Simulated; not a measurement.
Take HgTe in the zinc blende structure (space group F-43m, No. 216; a = 6.5098 Å) as the base.

All numbers come from PBEsol (PAW, without spin-orbit coupling).

Base values:

The shortest interatomic distance is 2.819 Å and the band gap comes out as zero.

Now apply this change: every Hg is replaced by Zn; the structure is relaxed again.

Problem. How does this affect the shortest interatomic distance?

Solution. The shortest interatomic distance decreases by 0.192 Å, from 2.819 Å to 2.627 Å.

Problem. What does the calculation give for the band gap after the change?

Solution. The band gap goes from zero to 1.24 eV.

Problem. What does the calculation give for the electron mass after the change?

Solution. The electron mass is 0.083 mₑ (at Γ).

Problem. Estimate the effect on the hole mass.

Solution. The hole mass (degenerate bands, along [100]) comes out as 0.084, 0.44, 0.44 mₑ (at Γ).

Spin-orbit coupling, missing from the scalar runs, can matter with Hg and Te. Masses are band curvatures over ±0.01 Å⁻¹ around the edge. Whether these cells are dynamically stable was not tested. The final runs are not spin-polarised. The zero or small gap of HgTe can change with the level of theory.
